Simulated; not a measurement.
A periodic model of liquid or glassy (it is in mid-quench) silicon oxynitride (Si$_{24}$O$_{45}$N$_{2}$): The frame is taken from the quench, at a set temperature of 2537 K (mean kinetic temperature of the ramp that ends there 2824 K), run with the CHGNet potential and a short-range wall. O and N atoms were pushed apart under 1.9 Å during the dynamics, to hinder bonds among them. The volume is set by the preparation, not predicted. It is a model cell: composition and starting density were chosen by hand, and all elements were melted together. The stretch lasted under a few ps.

```
CELL_PARAMETERS angstrom
     10.23401     0.00000     0.00000
      0.00000    10.23401     0.00000
      0.00000     0.00000    10.23401
ATOMIC_POSITIONS crystal
  Si 0.11653 0.92579 0.72626
  Si 0.12782 0.39714 0.84466
  Si 0.87418 0.65778 0.09260
  Si 0.88306 0.85612 0.87563
  Si 0.14872 0.47721 0.14166
  Si 0.59888 0.29983 0.94639
  Si 0.89560 0.11655 0.24553
  Si 0.63534 0.19403 0.19378
  Si 0.41648 0.37190 0.69895
  Si 0.33747 0.93530 0.89933
  Si 0.12710 0.00024 0.41530
  Si 0.98921 0.37331 0.36574
  Si 0.34732 0.11118 0.62071
  Si 0.58756 0.01020 0.34055
  Si 0.60366 0.92447 0.61063
  Si 0.52240 0.55476 0.44355
  Si 0.29217 0.68465 0.30823
  Si 0.01748 0.76385 0.47349
  Si 0.92041 0.16371 0.93902
  Si 0.96981 0.52458 0.62377
  Si 0.80822 0.62179 0.44518
  Si 0.33274 0.94120 0.19660
  Si 0.62684 0.47659 0.17648
  Si 0.61819 0.85408 0.82657
  O  0.69822 0.96369 0.71380
  O  0.88791 0.74800 0.37148
  O  0.56663 0.45065 0.03505
  O  0.52458 0.82478 0.71068
  O  0.37640 0.67038 0.44457
  O  0.48664 0.47429 0.58375
  O  0.21163 0.08657 0.54037
  O  0.46881 0.92035 0.30019
  O  0.67393 0.95535 0.46500
  O  0.55068 0.17322 0.05420
  O  0.83635 0.78806 0.03720
  O  0.07116 0.07475 0.76343
  O  0.83720 0.59015 0.60416
  O  0.28224 0.40855 0.78716
  O  0.33683 0.99682 0.04833
  O  0.87215 0.24461 0.32563
  O  0.24363 0.54571 0.24928
  O  0.54452 0.45650 0.31038
  O  0.99311 0.40276 0.54814
  O  0.31054 0.78261 0.17772
  O  0.00667 0.57471 0.07682
  O  0.55400 0.39561 0.80816
  O  0.65440 0.63646 0.43876
  O  0.73515 0.57544 0.12920
  O  0.72306 0.05389 0.22657
  O  0.14783 0.76002 0.38333
  O  0.41418 0.23528 0.62320
  O  0.89397 0.99900 0.91354
  O  0.50814 0.92352 0.93233
  O  0.05725 0.64384 0.55812
  O  0.69961 0.32875 0.18598
  O  0.46278 0.00450 0.57231
  O  0.24962 0.02385 0.29656
  O  0.90389 0.50833 0.35574
  O  0.04771 0.49357 0.75315
  O  0.01068 0.79812 0.80630
  O  0.91224 0.13675 0.08918
  O  0.75960 0.24641 0.89261
  O  0.17431 0.40957 0.99733
  O  0.53136 0.16784 0.31548
  O  0.98930 0.02505 0.32591
  O  0.74782 0.76469 0.82682
  O  0.30495 0.03443 0.77796
  O  0.07379 0.37897 0.25689
  O  0.24892 0.82144 0.83657
  N  0.02164 0.28630 0.88110
  N  0.06041 0.91164 0.53638
```

All values below come from PBE, scalar-relativistic without spin-orbit coupling (plane waves to 420 eV, PAW). Sampling: the zone centre alone; Fermi-Dirac width 0.1 eV; no spin polarisation.

Q: What static pressure (without the ions' kinetic part) does the frame have on this sampling and cutoff?

A: 0.55 GPa

Q: Give the DFT forces beside those of the CHGNet potential, and the mean absolute difference of the components.

A: 
| atom | Fx | Fy | Fz | Fx CHGNet | Fy CHGNet | Fz CHGNet |
|---|---|---|---|---|---|---|
| Si1 | -1.76 | 0.69 | 1.34 | -0.85 | -0.28 | 1.03 |
| Si2 | -0.12 | -1.74 | -0.23 | 1.44 | -0.18 | -0.41 |
| Si3 | -0.31 | -5.19 | 2.11 | -0.88 | -5.07 | 2.11 |
| Si4 | -0.80 | -3.50 | 0.26 | -1.87 | -4.44 | 0.83 |
| Si5 | -2.86 | -0.23 | -2.27 | -2.87 | -0.36 | -1.37 |
| Si6 | 3.10 | 1.63 | -1.20 | 2.55 | 1.88 | -0.92 |
| Si7 | -0.86 | -0.83 | -2.33 | -1.37 | -0.62 | -1.97 |
| Si8 | -3.43 | -1.53 | -1.48 | -3.14 | -1.37 | -0.85 |
| Si9 | 2.51 | 4.17 | 2.81 | 3.06 | 4.08 | 2.44 |
| Si10 | 2.46 | 0.23 | -0.98 | 2.88 | 0.40 | -0.55 |
| Si11 | 2.21 | 1.05 | 0.92 | 2.45 | 1.11 | 0.08 |
| Si12 | -10.98 | -0.16 | 11.12 | -10.98 | -0.50 | 10.89 |
| Si13 | -4.16 | -12.25 | 1.16 | -3.36 | -12.28 | 0.99 |
| Si14 | 0.21 | 1.63 | 1.51 | 0.09 | 1.60 | 0.77 |
| Si15 | -6.07 | 1.70 | -5.03 | -6.10 | 1.89 | -5.04 |
| Si16 | -4.54 | -1.23 | 2.00 | -4.25 | -1.53 | 1.92 |
| Si17 | -4.05 | 2.71 | 1.64 | -3.76 | 2.78 | 1.60 |
| Si18 | 2.43 | 1.68 | -1.39 | 1.99 | 1.21 | -1.80 |
| Si19 | -0.47 | 2.86 | -5.71 | -1.62 | 2.05 | -4.36 |
| Si20 | 5.09 | 2.87 | 3.11 | 4.37 | 3.29 | 2.07 |
| Si21 | 3.60 | -1.60 | -0.89 | 3.44 | -1.48 | -1.22 |
| Si22 | 1.93 | -1.10 | -0.28 | 2.32 | -1.30 | -0.19 |
| Si23 | 0.70 | -3.54 | -1.61 | 0.79 | -3.19 | -1.42 |
| Si24 | -0.22 | 2.55 | 1.76 | 0.09 | 2.53 | 1.83 |
| O25 | 3.90 | 2.59 | 4.76 | 3.83 | 2.84 | 4.54 |
| O26 | -1.20 | -0.52 | 2.19 | -0.91 | -0.14 | 2.57 |
| O27 | -1.56 | -1.77 | -1.14 | -2.06 | -2.41 | -1.42 |
| O28 | -2.16 | -3.58 | -3.42 | -2.03 | -3.86 | -3.59 |
| O29 | 3.32 | -2.32 | -2.04 | 3.34 | -2.33 | -2.25 |
| O30 | -0.40 | 0.42 | -1.61 | -0.61 | 0.41 | -1.62 |
| O31 | 0.66 | 1.09 | -1.89 | 0.66 | 1.21 | -1.63 |
| O32 | -0.08 | -0.40 | -2.07 | -0.01 | -0.53 | -2.01 |
| O33 | -0.35 | -0.73 | -0.70 | -0.50 | -0.68 | -0.47 |
| O34 | 0.86 | 1.96 | -0.78 | 0.86 | 2.08 | -1.19 |
| O35 | 1.01 | 3.33 | -1.40 | 1.27 | 3.78 | -1.53 |
| O36 | 0.19 | -2.91 | -0.41 | -0.38 | -1.63 | -0.17 |
| O37 | -5.72 | 1.86 | -1.48 | -5.43 | 1.70 | -1.28 |
| O38 | 1.80 | -1.02 | -2.34 | 1.09 | -1.30 | -2.23 |
| O39 | -1.99 | 0.35 | 1.42 | -2.22 | 0.33 | 1.35 |
| O40 | 2.29 | 2.94 | 2.57 | 2.34 | 3.05 | 2.56 |
| O41 | 0.42 | -0.53 | -1.20 | 0.15 | -0.29 | -1.39 |
| O42 | -1.33 | 2.46 | 1.73 | -1.55 | 2.64 | 1.97 |
| O43 | 1.57 | -7.90 | -7.20 | 1.57 | -7.91 | -6.47 |
| O44 | -0.07 | -1.09 | 1.38 | -0.21 | -1.17 | 1.69 |
| O45 | 0.75 | 0.12 | 1.57 | 1.07 | -0.19 | 1.49 |
| O46 | -2.64 | -3.63 | -0.47 | -2.58 | -3.78 | -0.51 |
| O47 | -0.22 | 1.00 | -0.14 | 0.03 | 0.99 | -0.05 |
| O48 | 3.25 | 3.13 | 0.79 | 3.92 | 3.22 | 1.00 |
| O49 | 0.55 | 0.26 | 0.91 | 0.34 | 0.05 | 0.87 |
| O50 | 3.70 | -0.63 | -4.43 | 3.62 | -0.12 | -4.67 |
| O51 | 3.19 | 7.70 | 0.38 | 2.68 | 7.65 | 0.72 |
| O52 | -1.08 | 3.15 | 0.23 | -0.61 | 3.73 | -0.03 |
| O53 | 1.88 | -2.12 | -1.84 | 1.92 | -2.30 | -1.86 |
| O54 | 0.04 | -1.53 | 1.60 | -0.12 | -1.71 | 2.15 |
| O55 | 1.86 | 2.13 | 0.48 | 1.99 | 1.94 | 0.39 |
| O56 | 0.08 | 0.95 | -0.49 | -0.02 | 1.11 | -0.54 |
| O57 | -3.17 | 0.20 | 1.72 | -3.46 | 0.20 | 1.94 |
| O58 | -3.15 | 1.77 | 0.29 | -3.16 | 1.84 | 0.33 |
| O59 | -0.35 | 2.07 | 1.36 | -0.04 | 1.55 | 2.10 |
| O60 | 0.00 | 1.12 | -1.24 | 0.49 | 1.23 | -1.42 |
| O61 | 0.57 | 0.18 | 5.13 | 0.89 | 0.22 | 4.42 |
| O62 | -1.65 | 0.00 | 1.82 | -0.81 | -0.23 | 1.53 |
| O63 | 1.76 | 2.45 | 5.23 | 1.50 | 2.36 | 4.38 |
| O64 | 1.39 | -1.72 | 0.36 | 1.56 | -1.56 | 0.53 |
| O65 | 1.70 | -0.69 | 0.21 | 1.46 | -0.69 | 0.07 |
| O66 | 0.93 | 0.35 | 1.22 | 0.84 | 0.56 | 1.30 |
| O67 | 2.14 | 2.99 | -2.24 | 1.42 | 2.94 | -2.32 |
| O68 | 8.37 | 0.09 | -9.38 | 8.54 | 0.32 | -9.83 |
| O69 | -1.07 | 0.17 | -0.09 | -1.31 | 0.16 | -0.26 |
| N70 | -2.62 | -3.67 | 1.09 | -2.74 | -4.48 | 0.48 |
| N71 | -0.94 | -0.96 | 3.19 | -1.08 | -1.01 | 3.93 |
(forces in eV/Å)
Mean absolute difference 0.294 eV/Å against an r.m.s. DFT component of 2.82 eV/Å.
